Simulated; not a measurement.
Consider this model of amorphous Ti₂₄Si₂₄.

```
CELL_PARAMETERS angstrom
      9.04480     0.00000     0.00000
      0.00000     9.04480     0.00000
      0.00000     0.00000     9.04480
ATOMIC_POSITIONS crystal
  Ti 0.65637 0.60311 0.42876
  Ti 0.38297 0.51134 0.97231
  Ti 0.04439 0.54102 0.07885
  Ti 0.94839 0.55650 0.61429
  Ti 0.61183 0.83079 0.91177
  Ti 0.18647 0.02748 0.19514
  Ti 0.88048 0.26572 0.10559
  Ti 0.15750 0.75825 0.87251
  Ti 0.32016 0.57462 0.60645
  Ti 0.30371 0.99330 0.69394
  Ti 0.56890 0.08576 0.58708
  Ti 0.34292 0.82927 0.41066
  Ti 0.44238 0.22787 0.09713
  Ti 0.69550 0.88479 0.35314
  Ti 0.31051 0.21996 0.42966
  Ti 0.79468 0.13078 0.82605
  Ti 0.81743 0.82403 0.66054
  Ti 0.64648 0.55471 0.73060
  Ti 0.99860 0.74894 0.34337
  Ti 0.06214 0.25832 0.63188
  Ti 0.13368 0.19826 0.92802
  Ti 0.67622 0.23367 0.33154
  Ti 0.92102 0.89506 0.03172
  Ti 0.36884 0.50782 0.28646
  Si 0.78978 0.67382 0.16265
  Si 0.84725 0.07943 0.53474
  Si 0.11493 0.02455 0.46661
  Si 0.86523 0.66383 0.88211
  Si 0.77328 0.33072 0.58938
  Si 0.91293 0.04392 0.27383
  Si 0.11599 0.78684 0.59652
  Si 0.15317 0.47252 0.81169
  Si 0.51562 0.11186 0.85436
  Si 0.88240 0.45886 0.32112
  Si 0.02744 0.99095 0.77061
  Si 0.34331 0.95631 0.98205
  Si 0.34321 0.29079 0.72013
  Si 0.90027 0.39541 0.85682
  Si 0.13173 0.45055 0.42086
  Si 0.61755 0.45728 0.16585
  Si 0.22630 0.74346 0.15439
  Si 0.53556 0.79646 0.61556
  Si 0.62934 0.35456 0.92109
  Si 0.18930 0.31749 0.17865
  Si 0.47221 0.03611 0.29360
  Si 0.68881 0.04877 0.09862
  Si 0.51272 0.72837 0.17615
  Si 0.51358 0.38377 0.51737
```

The numbers are results of PBE, scalar-relativistic without spin-orbit coupling (plane waves to 420 eV, PAW), not measurements. Neutral PBE cell, which sets pressure and energy at the relaxed geometry: sampling: a 2×2×2 Γ-centred mesh; Fermi-Dirac width 0.1 eV; no spin polarisation.

A CHGNet melt-quench gave the starting glass, which DFT then relaxed. The hot cell was allowed to widen where its pressure passed 15 GPa and was then brought back towards the set density. It is the lowest in DFT energy of 2 quenches. It is a model cell: composition and starting density were chosen by hand, and all elements were melted together. No dispersion term was used. Its density started from a set value of 3.90 and ended at 4.09 g/cm³. The simulated quench (nominally 160 K/ps over its main leg) is rapid and tends to freeze in more defects than a deposited or slowly cooled glass has. One small periodic cell is one sample of the glass; other quenches scatter about these values. The volume was free in the relaxation, at fixed shape.

Question: Is there a gap between the highest filled and lowest empty levels?

Answer: 
```yaml
Pressure left after the volume relaxation, on a 2×2×2 Γ-centred mesh: 0.08 GPa
Largest force and stress component on that mesh (the relaxation ran on one k-point at (1/4, 1/4, 1/4)): 0.19 eV/Å and 3.3 GPa
Gap on a 2×2×2 Γ-centred mesh (PBE): none, filled and empty levels overlap
```

Cut-offs for bonds: Ti-Ti 3.86 Å, Ti-Si 3.34 Å, Si-Si 2.74 Å.
